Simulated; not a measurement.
Surface energy of the (320) surface of fcc Sr in its 1x1 cell, outermost plane spacing 0.84 Å in the ideal cut, worked from total energies, which count from the potentials' own zero.

Computed with PBEsol, at the PBE geometry (plane waves to 420 eV, PAW).

Set-up: 13 atoms, 10.0 Å thick at the start (thin: gaps and levels are the slab's own); mesh 7x4x1; 0.1 eV smearing; dipole correction on; single point; on the structure that PBE left under its start's symmetry; no spin, no spin-orbit, no U.

```csv
quantity,value
"slab, Sr13",-45394.9332 eV
"bulk cell, Sr, on the slab's in-plane mesh",-3492.2076 eV
area of one face,65.551 Å²
```

**Question.** What surface energy follows, as the mean over the slab's two faces?

**Answer.** the slab holds N = 13 bulk cells, so E(slab) − N·E(bulk) = 3.766 eV. Divided by 2A = 131.10 Å² this is 28.7 meV/Å², and with 1 eV/Å² = 16.02 J/m², γ = 0.46 J/m².
